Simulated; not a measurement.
Surface energy of the (110) surface of zinc-blende ZnTe in its 1x1 cell (cut with top plane Te + Zn, bottom plane Te + Zn), outermost plane spacing 2.18 Å in the ideal cut, worked from total energies, which count from the potentials' own zero.

Level of theory: PBE (plane waves to 420 eV, PAW).

Slab: 12 atoms, Te6Zn6, 10.9 Å thick at the start; k 6x4x1, smearing 0.025 eV, dipole-corrected; all atoms relaxed; symmetry of the start imposed; no spin, no spin-orbit, no U.

```json
[
 {"quantity": "slab, Te6Zn6", "value": "-61798.7403 eV"},
 {"quantity": "bulk cell, TeZn, on the slab's in-plane mesh", "value": "-10299.9237 eV"},
 {"quantity": "area of one face", "value": "27.006 Å²"}
]
```

**Question.** What surface energy follows, as the mean over the slab's two faces?

**Answer.** the slab holds N = 6 bulk cells, so E(slab) − N·E(bulk) = 0.802 eV. Divided by 2A = 54.01 Å² this is 14.8 meV/Å², and with 1 eV/Å² = 16.02 J/m², γ = 0.24 J/m².
